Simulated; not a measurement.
Input and output of a relaxation of cell and atoms for Pt₃Ti (P1, 4 atoms in the cell).

Computed with PBE, PAW files (plane waves).

```
Pt3Ti
1.0
    3.92000     0.00000     0.00000
    0.00000     3.92000     0.00000
    0.00000     0.00000     3.92000
Ti Pt
1 3
Direct
  0.99370   0.01374   0.01280
  0.01022   0.48850   0.49204
  0.48836   0.01025   0.49282
  0.50772   0.48751   0.00234
```

Reference input (self-consistent single point, DFT, PBE, plane waves, PAW files): kpoints.mp_grid.grid = 5 5 5; hamiltonian.xc = pbe; hamiltonian.pseudopotentials = {kind: paw} (the program's default PAW files); scf.occupations.method = gaussian; scf.occupations.width = 0.0073 Ry. This run's input differs from it in these lines:

```diff
@@ -22,2 +22,4 @@
     width: 0.0073 Ry
+relax:
+  cell: {}
 output:
```

The program printed (abridged):

```
   [... SCF lines of the steps left out ...]
relax step   1: F+E_penalty+E_count = -40077.07022591 eV  Δ(F+E_penalty+E_count) = +0.000e0 eV  max|allowed force component| = 1.238e0 eV/Å  Δτ_max = 0.0000 Å  P = +7.036 GPa  Ω = 60.236 Å³  (10 SCF iters, dr2 threshold 1.00e-7 eV, accepted)
relax step   2: F+E_penalty+E_count = -40077.13079462 eV  Δ(F+E_penalty+E_count) = -6.057e-2 eV  max|allowed force component| = 7.488e-1 eV/Å  Δτ_max = 0.1148 Å  P = -5.812 GPa  Ω = 63.349 Å³  energy of the carried Pulay correction = -1.568e-3 eV  [...]
   [... lines left out ...]
relax step   5: F+E_penalty+E_count = -40077.21362271 eV  Δ(F+E_penalty+E_count) = -2.049e-6 eV  max|allowed force component| = 7.578e-5 eV/Å  Δτ_max = 0.0002 Å  P = +0.000 GPa  Ω = 61.516 Å³  energy of the carried Pulay correction = -6.547e-4 eV  [...]
relax step   6: F+E_penalty+E_count = -40077.21419909 eV  Δ(F+E_penalty+E_count) = -5.764e-4 eV  max|allowed force component| = 7.556e-5 eV/Å  Δτ_max = 0.0000 Å  P = -0.017 GPa  Ω = 61.516 Å³  stress off target by 1.80e-2 GPa  SCF on the basis [...]
basis re-selected at this cell: Δ(F+E_penalty+E_count) = -5.764e-4 eV, ΔP = -0.017 GPa vs the last step
Stability not checked: this state was not tested for a lower state beside it, because too few of the mixer's solves of this state at the end of the SCF gave a …
Free energy (F): -40077.214199 eV
Internal energy: -40077.202231 eV  (E = F + TS)
E sigma→0 (E₀):  -40077.208215 eV
Entropy (-TS):   -0.011968 eV (-2.992 meV/atom)
Fermi energy:    21.498238 eV
--- Forces (eV/Å), atoms counted from 1 ---
  atom   1  Ti     0.00004995    -0.00006701    -0.00003783
   [... lines left out ...]
  cell:  # Å, volume = 61.5164 Å³
   [... lines left out ...]
  atoms:
    - { symbol: Ti, position: [-2.4974537087824543e-6, 3.259947253560636e-6, 1.8547710807325246e-6] }
    - { symbol: Pt, position: [6.791405236995201e-7, 0.49999826519176543, 0.4999995720789495] }
    - { symbol: Pt, position: [0.5000029038850698, -7.888455614711029e-8, 0.49999874938256783] }
    - { symbol: Pt, position: [0.49999891442811517, 0.49999855374553703, -1.762325980926811e-7] }
```

The run converged.  The full log also holds: “iter 5 did not close the SCF: its close was put off for the readings that it lacked (scf_convergence_deferred on its scf_iter line)”. The full log also holds: “iter 4 did not close the SCF: its close was put off for the readings that it lacked (scf_convergence_deferred on its scf_iter line)”.

Summary of the result:
- Free energy E − TS (on the zero of these files) = -40077.2142 eV
- Fermi level (on the code's own zero) = 21.50 eV
- Pressure = -0.02 GPa
- Final cell = a = c = 3.9476 Å, b = 3.9475 Å, α = β = γ = 90.00°
- Final volume per atom = 15.38 Å³
- Relaxation steps = 6

The starting cell has typed, rounded lattice constants, without a prior relaxation at this level. Its atoms were displaced at random from the sites of space group no. 221. Spin polarisation is off. The program's pressure includes its estimate of the finite-basis (Pulay) stress.

Cost on one core of a shared machine: roughly 80 s.

Keys are those of the program.
